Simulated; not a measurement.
**Li, response to strain**

The reference is Li in the bcc (W type) structure (space group Im-3m, No. 229; relaxed with 0.1 eV smearing).

```yaml
crystal:
  lattice:
    - [-1.71714, 1.71714, 1.71714]
    - [1.71714, -1.71714, 1.71714]
    - [1.71714, 1.71714, -1.71714]
  atoms:
    - { symbol: Li, position: [0.00000, 0.00000, 0.00000] }
```

Cartesian axes are those of the cell as printed.

Strains are applied to the cell and any free atomic positions relax; under biaxial strain the out-of-plane vector relaxes too.

Level of theory: PBEsol (PAW, no spin-orbit coupling).

Candidates:
(a) biaxial strain +1.50 %, plane normal [001], relaxed out of plane
(b) biaxial strain −1.50 %, plane normal [001], relaxed out of plane
(c) biaxial strain −2.50 %, plane normal [001], relaxed out of plane
(d) biaxial strain +3.00 %, plane normal [001], relaxed out of plane
(e) biaxial strain −0.50 %, plane normal [001], relaxed out of plane

Order them by out-of-plane strain, highest first.

(c) biaxial strain −2.50 %, plane normal [001], relaxed out of plane (+5.10 %), (b) biaxial strain −1.50 %, plane normal [001], relaxed out of plane (+2.94 %), (e) biaxial strain −0.50 %, plane normal [001], relaxed out of plane (+0.97 %), (a) biaxial strain +1.50 %, plane normal [001], relaxed out of plane (-2.49 %), (d) biaxial strain +3.00 %, plane normal [001], relaxed out of plane (-4.53 %)

No phonon test of stability was made.
